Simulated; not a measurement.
## Sc-slab (1×1) on MoS2 (1×1), started at antiparallel, shifted by (1/3,2/3) (MoS2 trigonal-prismatic (1H); facing atoms over hollows or bridges; layers strained to one cell); the local minimum reached from a spacing of 2.9 Å, and another start can end elsewhere

Computed with PBE+D3(BJ) (plane waves to 420 eV, PAW). Scalar-relativistic, without spin–orbit coupling; the runs are not spin-polarised. Its k-point mesh 15×15×1, Fermi–Dirac width 0.05 eV. A dipole correction is on.

gap between facing atomic planes: 2.06 Å
step of the vacuum level across the stack (top less bottom): -1.00 eV
in-plane strain of Sc-slab against the same thin slab relaxed alone: -2.6 %
interaction energy of the frozen layers: -141.7 meV/Å²
interaction energy without the D3 term at this geometry: -81.6 meV/Å²
work functions of the lower and upper faces: 4.73 and 3.72 eV
estimate of the barrier from a rigid shift of the sheet's edges: withheld, since binding this strong or this close can mix the sheet's bands with the metal's
work function of the free Sc-slab face: 3.69 eV
electron barrier by the Schottky–Mott rule, from the layers frozen as in the stack: -0.49 eV

```xyz
7
Lattice="3.1540 0.0000 0.0000 -1.5770 2.7314 0.0000 0.0000 0.0000 31.6700" Properties=species:S:1:pos:R:3 pbc="T T T"
S      1.5770     0.9105     9.3651
Mo     0.0000     1.8210    10.9228
S      1.5770     0.9105    12.6223
Sc     0.0000     0.0000    14.6819
Sc     1.5770     0.9105    17.2149
Sc     0.0000     0.0000    19.8348
Sc     1.5770     0.9105    22.4183
```
